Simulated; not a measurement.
Start from ZnSnP₂ in the chalcopyrite structure (space group I-42d, No. 122; a = 5.7024 Å, c = 11.4360 Å). Axes: x, y, z lie along a, b, c of the conventional cell.

(Cell as relaxed with PBE.)

Levels (PAW, earlier PAW set): PBE (420 eV, no SOC); PBEsol (420 eV, without spin-orbit coupling).

Each level relaxes its own structure.

| base | PBE | PBEsol |
|---|---|---|
| volume per atom | 23.24 Å³ | 22.29 Å³ |
| lattice parameter a | 5.702 Å | 5.622 Å |
| band gap | 0.68 eV | 0.79 eV |

One thing is altered: compressive biaxial strain of 3.11 % in the plane normal to [001], as in epitaxy on a mismatched substrate; the out-of-plane cell vector and the atoms relax.

```tsv
quantity	PBE	PBEsol
band gap	0.68 eV	0.78 eV
shift of the gap caused by the change	+0.01 eV	-0.01 eV
pressure (mean of the normal stresses, compression positive)	2.36 GPa	2.51 GPa
ratio −ε⊥/ε∥	0.92	0.97
```

PBE's band gap lies 0.10 eV below PBEsol's; PBE's pressure lies 0.15 GPa below PBEsol's; PBE's ratio −ε⊥/ε∥ lies 0.05 below PBEsol's. Neither level is exact; PBEsol is the comparison here, not a measurement.

Semilocal Kohn–Sham gaps tend to fall short of experiment. Whether these cells are dynamically stable was not tested.
